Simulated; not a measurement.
MgO, response to strain

Take MgO in the rock salt structure (space group Fm-3m, No. 225; a = 4.254 Å) as the base. Axes: x, y, z lie along the cube axes.

Strains are applied to the cell and any free atomic positions relax; under biaxial strain the out-of-plane vector relaxes too.

The values are results of plane-wave PAW DFT at the PBE level (unnamed code 420 eV), no spin-orbit coupling, not measurements.

Notes on the quantities. in-plane stress: mean in-plane stress (compression positive).

| variant | band gap | ratio −ε⊥/ε∥ | in-plane stress |
|---|---|---|---|
| base | 4.46 eV | – | – |
| biaxial strain −3.00 %, plane normal [001], relaxed out of plane | ? | 0.74 | +10.8 GPa |
| biaxial strain −2.50 %, plane normal [001], relaxed out of plane | 4.71 eV | 0.73 | ? |
| biaxial strain −1.50 %, plane normal [001], relaxed out of plane | 4.61 eV | 0.71 | +4.9 GPa |
| biaxial strain −1.00 %, plane normal [001], relaxed out of plane | 4.56 eV | 0.70 | +3.2 GPa |
| biaxial strain −0.50 %, plane normal [001], relaxed out of plane | 4.51 eV | – | +1.5 GPa |
| biaxial strain +1.00 %, plane normal [001], relaxed out of plane | 4.32 eV | 0.65 | -2.8 GPa |
| biaxial strain +2.00 %, plane normal [001], relaxed out of plane | 4.19 eV | 0.63 | -5.2 GPa |
| biaxial strain +2.50 %, plane normal [001], relaxed out of plane | ? | 0.63 | -6.3 GPa |
| biaxial strain +3.00 %, plane normal [001], relaxed out of plane | 4.05 eV | 0.62 | -7.3 GPa |

Question: Complete the table.

Answer: 
- biaxial strain −3.00 %, plane normal [001], relaxed out of plane, band gap: 4.76 eV
- biaxial strain −2.50 %, plane normal [001], relaxed out of plane, in-plane stress: +8.7 GPa
- biaxial strain +2.50 %, plane normal [001], relaxed out of plane, band gap: 4.12 eV

Whether these cells are dynamically stable was not tested.
